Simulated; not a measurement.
## (Si,Ge,C): C$_{7}$Ge$_{2}$Si$_{7}$

A 16-atom cell of (Si,Ge,C) started in the diamond structure, site fractions Si 0.438, Ge 0.125, C 0.438, short-range order +0.32 among the nearest mixed sites (0 is random, a negative value favours unlike neighbours), space group P1 at the end, its cell sheared by up to 16° against the end member's.

Methods: PBE (plane waves to 420 eV, PAW); HSE06 (plane waves to 420 eV, PAW). Geometries and values that name no level are of the first. Scalar-relativistic, without spin–orbit coupling; PBE gaps are too small against experiment. Its k-point mesh 4×4×4, Fermi–Dirac width 0.01 eV. HSE06 ran on meshes of its own (3×3×3); its edges and gaps are taken over the mesh and over extra points off it, mostly where PBE has its edges.

- volume per atom = 15.01 Å³
- C–Si bonds = 1.917 Å on average, from 1.845 to 2.064 (11)
- Si–Si bonds = 2.461 Å on average, from 2.347 to 2.705 (7)
- C–C bonds = 1.457 Å on average, from 1.383 to 1.516 (6)
- Ge–Si bonds = 2.447 Å on average, from 2.324 to 2.571 (6)
- check of the structure type = not passed: over a tenth of the atoms count other neighbours than the ideal type within 1.2 times their shortest bond (scaled by covalent radii), so no mixing enthalpy is given
- PBE gap over the mesh and listed points off it = 0.17 eV
- HSE06 gap (3×3×3 mesh) = 0.49 eV

```yaml
crystal:
  lattice:
    - [-1.11880, 4.55149, 4.42049]
    - [4.24912, -0.92615, 4.16721]
    - [4.65788, 4.70678, -1.22349]
  atoms:
    - { symbol: C, position: [0.91916, 0.05431, 0.90146] }
    - { symbol: Si, position: [0.96044, 0.04130, 0.47202] }
    - { symbol: Si, position: [0.02885, 0.72372, 0.93554] }
    - { symbol: C, position: [0.99904, 0.41827, 0.68029] }
    - { symbol: Si, position: [0.48497, 0.04254, 0.97107] }
    - { symbol: Ge, position: [0.33315, 0.79867, 0.64075] }
    - { symbol: C, position: [0.70392, 0.41738, 0.98763] }
    - { symbol: Si, position: [0.53098, 0.51000, 0.45747] }
    - { symbol: Si, position: [0.10515, 0.05529, 0.09922] }
    - { symbol: C, position: [0.98854, 0.19018, 0.68125] }
    - { symbol: C, position: [0.16914, 0.69426, 0.15692] }
    - { symbol: Si, position: [0.12641, 0.62935, 0.45151] }
    - { symbol: C, position: [0.69827, 0.18912, 0.98831] }
    - { symbol: Ge, position: [0.55834, 0.09582, 0.58894] }
    - { symbol: Si, position: [0.48418, 0.64194, 0.10913] }
    - { symbol: C, position: [0.90946, 0.49784, 0.87849] }
```
